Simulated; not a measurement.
Defect: Ti-vacancy pair (Ti on one host Al site, one Al site vacant) in fcc Al, neutral cell. The step: one Al atom jumps into the vacancy from a nearby Al site (Ti-vacancy distance between ideal sites 2.86 Å throughout); the atom moves 2.75 Å along (-0.48, 0.48, 0.00) of the unit cell; the moving atom starts with neighbours Al at 2.78, Al at 2.80, 2 Al at 2.85, 2 Al at 2.87, 2 Al at 2.88, 2 Al at 2.90; Ti at 2.83 Å and ends with Al at 2.78, Al at 2.80, Al at 2.84, Al at 2.85, 2 Al at 2.87, 2 Al at 2.88, 2 Al at 2.90; Ti at 2.83 Å. DFT values are from the program (plane-wave PAW, 420 eV unless said) in a cell of 32 host sites, spin-restricted, static, with no finite-size correction. Forms of the defect that were not tried may lie lower. The start lies 0.40 eV above the lowest site run (PBE). For the PBE band: the program found a first-order saddle point.

```csv
Level,Forward barrier (eV),Cost of the band or of the saddle's single point
"CHGNet universal potential (has no charge state), its own band",0.14,-
"PBE, a 4×4×4 k-point mesh shifted by half a step, band relaxed",0.52,about 40 core-minutes (a rough figure)
"PBE, a 6×6×6 k-point mesh shifted by half a step, same geometries",0.52,around 3 core-minutes (rough)
"r2SCAN at 500 eV, a 4×4×4 k-point mesh shifted by half a step, same geometries",___,around 2.7 core-minutes (rough)
```

### Question
Some entries are withheld; supply them.

### Answer

- r2SCAN at 500 eV, a 4×4×4 k-point mesh shifted by half a step, same geometries, Forward barrier (eV): 0.65

The program is an electronic-structure code.
